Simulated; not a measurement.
A structure of (Al,Mg,Zr)N alloy cell Al14MgZrN16 (wurtzite start) off equilibrium:

```
CELL_PARAMETERS angstrom
     -0.00104    -5.49376    -5.07126
     -0.00020     5.49328    -5.07074
      6.34318     0.00072     5.07177
ATOMIC_POSITIONS crystal
  Al 0.65921 0.33348 0.50034
  Al 0.29654 0.45652 0.24118
  Al 0.78914 0.95559 0.25194
  Al 0.41896 0.08207 0.99980
  Al 0.55068 0.71217 0.75128
  Al 0.04272 0.20619 0.75492
  Al 0.16537 0.84562 0.49920
  Mg 0.91806 0.58413 0.00025
  Al 0.20976 0.03649 0.24537
  Al 0.82731 0.16115 0.99463
  Al 0.33952 0.66778 0.00560
  Al 0.95433 0.79714 0.75017
  Zr 0.08955 0.42309 0.49908
  Al 0.57928 0.91555 0.50065
  Al 0.70029 0.54027 0.24693
  Al 0.46431 0.28807 0.75837
  N  0.47352 0.14170 0.50197
  N  0.10481 0.25668 0.22720
  N  0.59989 0.77013 0.25541
  N  0.22691 0.88859 0.99551
  N  0.37785 0.52626 0.76983
  N  0.84501 0.01845 0.74811
  N  0.96860 0.66430 0.49851
  N  0.71736 0.37940 0.00605
  N  0.51904 0.34647 0.24977
  N  0.16027 0.46999 0.99658
  N  0.64385 0.97381 0.00201
  N  0.26859 0.10127 0.75308
  N  0.38298 0.72030 0.49706
  N  0.88167 0.21902 0.50288
  N  0.02388 0.87508 0.26521
  N  0.76072 0.60321 0.73112
```

The numbers are results of PBE (plane waves to 420 eV, PAW), not measurements. Spin–orbit coupling is left out. Its k-point mesh 4×4×4, Fermi–Dirac width 0.01 eV.

Problem. What forces act on the atoms (eV/Å, in the order given), and what is the pressure?

Solution. 
```json
[
 {"atom": "Al1", "Fx": "0.109", "Fy": "0.159", "Fz": "-0.002"},
 {"atom": "Al2", "Fx": "-0.018", "Fy": "0.031", "Fz": "-0.190"},
 {"atom": "Al3", "Fx": "-0.223", "Fy": "-0.208", "Fz": "-0.001"},
 {"atom": "Al4", "Fx": "-0.003", "Fy": "0.044", "Fz": "-0.145"},
 {"atom": "Al5", "Fx": "0.098", "Fy": "-0.081", "Fz": "-0.204"},
 {"atom": "Al6", "Fx": "0.164", "Fy": "-0.036", "Fz": "0.012"},
 {"atom": "Al7", "Fx": "-0.049", "Fy": "-0.054", "Fz": "-0.228"},
 {"atom": "Mg8", "Fx": "-0.008", "Fy": "0.000", "Fz": "-0.118"},
 {"atom": "Al9", "Fx": "-0.010", "Fy": "-0.142", "Fz": "0.047"},
 {"atom": "Al10", "Fx": "-0.102", "Fy": "0.099", "Fz": "-0.078"},
 {"atom": "Al11", "Fx": "0.096", "Fy": "0.164", "Fz": "0.076"},
 {"atom": "Al12", "Fx": "0.146", "Fy": "0.028", "Fz": "0.078"},
 {"atom": "Zr13", "Fx": "0.032", "Fy": "-0.062", "Fz": "-0.062"},
 {"atom": "Al14", "Fx": "-0.004", "Fy": "0.003", "Fz": "-0.080"},
 {"atom": "Al15", "Fx": "-0.153", "Fy": "0.049", "Fz": "-0.049"},
 {"atom": "Al16", "Fx": "0.024", "Fy": "-0.125", "Fz": "-0.054"},
 {"atom": "N17", "Fx": "-0.006", "Fy": "0.064", "Fz": "0.006"},
 {"atom": "N18", "Fx": "0.449", "Fy": "0.316", "Fz": "0.246"},
 {"atom": "N19", "Fx": "-0.062", "Fy": "-0.069", "Fz": "0.008"},
 {"atom": "N20", "Fx": "-0.040", "Fy": "-0.014", "Fz": "0.103"},
 {"atom": "N21", "Fx": "-0.554", "Fy": "0.270", "Fz": "0.271"},
 {"atom": "N22", "Fx": "0.087", "Fy": "-0.032", "Fz": "0.017"},
 {"atom": "N23", "Fx": "-0.020", "Fy": "-0.564", "Fz": "0.278"},
 {"atom": "N24", "Fx": "0.032", "Fy": "0.020", "Fz": "-0.132"},
 {"atom": "N25", "Fx": "0.130", "Fy": "-0.042", "Fz": "0.097"},
 {"atom": "N26", "Fx": "-0.016", "Fy": "0.042", "Fz": "0.124"},
 {"atom": "N27", "Fx": "0.042", "Fy": "-0.056", "Fz": "0.062"},
 {"atom": "N28", "Fx": "-0.119", "Fy": "0.066", "Fz": "0.127"},
 {"atom": "N29", "Fx": "0.006", "Fy": "0.068", "Fz": "0.129"},
 {"atom": "N30", "Fx": "-0.045", "Fy": "0.046", "Fz": "-0.621"},
 {"atom": "N31", "Fx": "-0.007", "Fy": "0.042", "Fz": "0.159"},
 {"atom": "N32", "Fx": "0.024", "Fy": "-0.026", "Fz": "0.124"}
]
```

Pressure: 0.16 GPa.
